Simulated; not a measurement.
# H on the 1x1 (111) surface of ScAl3 (cut with top plane 3 Al + Sc), one in a 1x1 cell, started at the site 'bridge Al-Al (span 2.9 Å)'

Host crystal: ScAl3, a metal or without a clear band gap (PBE).

Calculation: PBE (plane waves to 420 eV, PAW).

Slab: 17 atoms, 7.4 Å thick at the start under the adsorbate (thin: gaps and levels are the slab's own); k 6x6x1, smearing 0.1 eV, dipole-corrected; 8 atoms held, the rest relaxed; start symmetry kept, larger cells not searched; no spin, no spin-orbit, no U, no dispersion correction. At the end it sits in a threefold hollow of Al and Sc atoms. In PBE it is, or lies within 0.03 eV of, the lowest of the starts that converged.

```yaml
adsorption energy against ½ H2(g): -0.36 eV
work_function_of_the_top_face: 4.09 eV
change_of_the_work_function: -0.15 eV
change_of_the_step_from_the_bottom_to_the_top_vacuum_level_against_the_clean_slab: -0.17 eV
energy_released_by_relaxation: 0.72 eV
height of the binding atom over the mean of the host atoms within 0.3 Å of the top one: 0.928 Å
nearest_host_atoms_of_the_binding_atom: Al at 1.90 Å, Al at 1.90 Å, Sc at 2.04 Å
largest_move_of_a_host_atom: 0.08 Å
caution: the clean host was not checked against rearrangement in a larger or rattled cell
note: in the relaxation the adsorbate left its starting site by 0.7 Å
cost: very roughly 5 core-minutes
```

A negative adsorption energy means that the adsorbate is more stable on the surface than in its reference.
